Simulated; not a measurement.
# Thickness series in hypothetical wurtzite GeSe

Base system: GeSe in the wurtzite structure (space group P6_3mc, No. 186; a = 4.7902 Å, c = 5.8629 Å; a hypothetical phase, not in the database extracts checked). Axes: x lies along a and z along c of the hexagonal cell.

Free-standing slabs (4 atom(s) a layer) normal to the y axis with 15 Å of vacuum; in-plane cell held at bulk.

Computed with PBE (PAW, no SOC).

Notes on the quantities. layer's space group: with vacuum. d12 and d23: spacings between atomic planes, counted from the surface, with two planes to a layer; d12 of the single layer is not given.

```tsv
case	layer's space group	change of the spacing d12 from its bulk value of 1.383 Å	change of the spacing d23 from its bulk value of 2.766 Å
1 layer	Pmn2_1 (No. 31)	–	–
2 layers	Pmc2_1 (No. 26)	(withheld)	+0.8 %
3 layers	Pmn2_1 (No. 31)	-6.9 %	+0.2 %
4 layers	Pmc2_1 (No. 26)	-6.8 %	+0.4 %
```

Q: Estimate the withheld entry from the trend.

A: 
- 2 layers, change of the spacing d12 from its bulk value of 1.383 Å: -7.3 %

Whether these cells are dynamically stable was not tested.
